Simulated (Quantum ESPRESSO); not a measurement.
Input and output of a self-consistent single point for Ca3Mg (I4/mmm, 4 atoms in the cell) (Quantum ESPRESSO)

Computed with LDA (PZ), GBRV 1.5 ultrasoft (LDA) pseudopotentials (plane waves; Quantum ESPRESSO).

Input as run:

```fortran
&CONTROL
   calculation = 'scf'
   prefix = 'run'
   outdir = './tmp'
   pseudo_dir = './'
   tprnfor = .true.
   tstress = .true.
/
&SYSTEM
   ibrav = 0
   nat = 4
   ntyp = 2
   ecutwfc = 40
   ecutrho = 200
   occupations = 'smearing'
   smearing = 'fermi-dirac'
   degauss = 0.0036749
/
&ELECTRONS
   conv_thr = 1.0d-8
/
ATOMIC_SPECIES
Ca    40.0780  ca_lda_v1.uspp.F.UPF
Mg    24.3050  mg_lda_v1.4.uspp.F.UPF
ATOMIC_POSITIONS {crystal}
Ca    0.50000000    0.50000000    0.00000000
Ca    0.25000000    0.75000000    0.50000000
Ca    0.75000000    0.25000000    0.50000000
Mg    0.00000000    0.00000000    0.00000000
K_POINTS {automatic}
7 7 7  0 0 0
CELL_PARAMETERS {bohr}
  -5.10131000     5.10131000    10.22686520
   5.10131000    -5.10131000    10.22686520
   5.10131000     5.10131000   -10.22686520
```

Output, abridged:

```
     Message from routine setup:
     using ibrav=0 with symmetry is DISCOURAGED, use correct ibrav instead
     G-vector sticks info
     --------------------
     sticks:   dense  smooth     PW     G-vecs:    dense   smooth      PW
     Sum        2347    1885    553                50731    36425    5847

     bravais-lattice index     =            0
     lattice parameter (alat)  =      12.5154  a.u.
     unit-cell volume          =    1064.5497 (a.u.)^3
     number of atoms/cell      =            4
     number of atomic types    =            2
     number of electrons       =        40.00
     number of Kohn-Sham states=           24
     kinetic-energy cutoff     =      40.0000  Ry
     charge density cutoff     =     200.0000  Ry
     scf convergence threshold =      1.0E-08
     mixing beta               =       0.7000
     number of iterations used =            8  plain     mixing
     Exchange-correlation=  SLA  PZ   NOGX NOGC
                           (   1   1   0   0   0   0   0)

     crystal axes: (cart. coord. in units of alat)
               a(1) = (  -0.407602   0.407602   0.817142 )
               a(2) = (   0.407602  -0.407602   0.817142 )
               a(3) = (   0.407602   0.407602  -0.817142 )

     reciprocal axes: (cart. coord. in units 2 pi/alat)
               b(1) = (  0.000000  1.226686  0.611889 )
               b(2) = (  1.226686  0.000000  0.611889 )
               b(3) = (  1.226686  1.226686  0.000000 )

     ./ca_lda_v1.uspp.F.UPF
     Pseudo is Ultrasoft + core correction, Zval = 10.0
     Using radial grid of  845 points,  6 beta functions with:
     Q(r) pseudized with  8 coefficients,  rinner =    1.500   1.500   1.500
                                                       1.500   1.500

     ./mg_lda_v1.4.uspp.F.UPF
     Pseudo is Ultrasoft, Zval = 10.0
     Using radial grid of  821 points,  7 beta functions with:
     Q(r) pseudized with  8 coefficients,  rinner =    1.200   1.200   1.200
                                                       1.200   1.200

     atomic species   valence    mass     pseudopotential
     Ca               10.00    40.07800     Ca( 1.00)
     Mg               10.00    24.30500     Mg( 1.00)

     16 Sym. Ops., with inversion, found

   Cartesian axes

     site n.     atom                  positions (alat units)
         1        Ca     tau(   1) = (   0.0000000   0.0000000   0.8171418  )
         2        Ca     tau(   2) = (   0.4076023   0.0000000   0.4085709  )
         3        Ca     tau(   3) = (   0.0000000   0.4076023   0.4085709  )
         4        Mg     tau(   4) = (   0.0000000   0.0000000   0.0000000  )

     number of k points=    40  Fermi-Dirac smearing, width (Ry)=  0.0037
                       cart. coord. in units 2pi/alat
        k(    1) = (   0.0000000   0.0000000   0.0000000), wk =   0.0058309
        k(    2) = (   0.1752408   0.1752408   0.0000000), wk =   0.0233236
        k(    3) = (   0.3504817   0.3504817   0.0000000), wk =   0.0233236
   [... 37 lines left out ...]

     Dense  grid:    50731 G-vectors     FFT dimensions: (  60,  60,  60)

     Smooth grid:    36425 G-vectors     FFT dimensions: (  54,  54,  54)

     Initial potential from superposition of free atoms

     starting charge      39.6856, renormalised to      40.0000

     Self-consistent Calculation

     iteration #  1     ecut=    40.00 Ry     beta= 0.70
     Davidson diagonalization with overlap
     ethr =  1.00E-02,  avg # of iterations =  3.5

     Threshold (ethr) on eigenvalues was too large:
     Diagonalizing with lowered threshold

     Davidson diagonalization with overlap
     ethr =  6.29E-05,  avg # of iterations =  8.7

     total energy              =    -349.76430941 Ry
     estimated scf accuracy    <       0.02580850 Ry

     iteration #  2     ecut=    40.00 Ry     beta= 0.70
     Davidson diagonalization with overlap
     ethr =  6.45E-05,  avg # of iterations =  2.0

     total energy              =    -349.76883287 Ry
     estimated scf accuracy    <       0.00168631 Ry

     iteration #  3     ecut=    40.00 Ry     beta= 0.70
     Davidson diagonalization with overlap
     ethr =  4.22E-06,  avg # of iterations =  6.2

     total energy              =    -349.76970679 Ry
     estimated scf accuracy    <       0.00024617 Ry

   [... 2 blocks of this kind left out ...]

     iteration #  6     ecut=    40.00 Ry     beta= 0.70
     Davidson diagonalization with overlap
     ethr =  5.78E-09,  avg # of iterations =  4.7

     total energy              =    -349.76978281 Ry
     estimated scf accuracy    <       0.00000044 Ry

     iteration #  7     ecut=    40.00 Ry     beta= 0.70
     Davidson diagonalization with overlap
     ethr =  1.10E-09,  avg # of iterations =  2.9

     End of self-consistent calculation

          k = 0.0000 0.0000 0.0000 (  4565 PWs)   bands (ev):

   -71.0235 -38.4530 -38.4530 -38.4488 -37.2647 -37.2260 -37.2152 -18.5444
   -18.4926 -18.4926 -18.4892 -18.4892 -18.4387 -18.4158 -18.4010 -18.4010
     0.0156   3.9764   4.3845   4.8021   4.8021   5.2359   5.2821   5.3573

          k = 0.1752 0.1752 0.0000 (  4551 PWs)   bands (ev):

   -71.0235 -38.4530 -38.4530 -38.4488 -37.2642 -37.2252 -37.2164 -18.5456
   -18.4966 -18.4897 -18.4895 -18.4752 -18.4329 -18.4192 -18.4180 -18.3999
     0.2457   3.9761   4.3092   4.3833   4.5123   5.0819   5.2074   5.2836

   [... 38 blocks of this kind left out ...]

     the Fermi energy is     4.4198 ev

!    total energy              =    -349.76978290 Ry
     estimated scf accuracy    <          6.7E-09 Ry
     smearing contrib. (-TS)   =      -0.00280640 Ry
     internal energy E=F+TS    =    -349.76697651 Ry

     The total energy is F=E-TS. E is the sum of the following terms:
     one-electron contribution =    -233.18102332 Ry
     hartree contribution      =     114.12358127 Ry
     xc contribution           =     -51.09937008 Ry
     ewald contribution        =    -179.61016439 Ry

     convergence has been achieved in   7 iterations

     Forces acting on atoms (cartesian axes, Ry/au):

     atom    1 type  1   force =     0.00000000    0.00000000    0.00000000
   [... zero for the other atoms too ...]

     Total force =     0.000000     Total SCF correction =     0.000000

          total   stress  (Ry/bohr**3)                   (kbar)     P=      -28.45
  -0.00019352  -0.00000000  -0.00000000          -28.47       -0.00       -0.00
  -0.00000000  -0.00019352  -0.00000000           -0.00      -28.47       -0.00
  -0.00000000   0.00000000  -0.00019315           -0.00        0.00      -28.41

   JOB DONE.
```

The run converged in 7 iterations.

The starting cell comes from a database of computed structures (which also holds hypothetical and non-ambient phases and stackings), without a prior relaxation at this level. Its lattice was rescaled by a random factor within 2.5 % of one.

Cost on one core of a shared machine: roughly 70 s.
